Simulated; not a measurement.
Base system: FeCo in the CsCl type structure (space group Pm-3m, No. 221; a = 2.837 Å; ferromagnetic; relaxed with 0.1 eV smearing).

Calculations: r2SCAN, no spin-orbit coupling.

Base values:

- Pressure: 0.0 GPa
- Largest site moment: 3.08 μB
- Magnetic state: ferromagnetic
- Band gap: zero

It is then changed as follows: the cell is scaled by 0.9482 in all directions; the atoms relax in the strained cell.

Problem. Estimate the effect on the energy relative to the base.

Solution. The energy grows by 0.208 eV/atom.

Problem. What happens to the pressure?

Solution. The pressure goes from zero to 45.7 GPa.

Problem. Estimate the effect on the largest site moment.

Solution. The largest site moment falls by 0.22 μB to 2.86 μB.

Problem. What happens to the magnetic state?

Solution. The magnetic state remains ferromagnetic.

Problem. Estimate the effect on the band gap.

Solution. The band gap remains zero.

The magnetic state is the one reached from the starting moments; the real material's order can differ, and small cells can't hold many antiferromagnetic ones. No phonon test of stability was made.
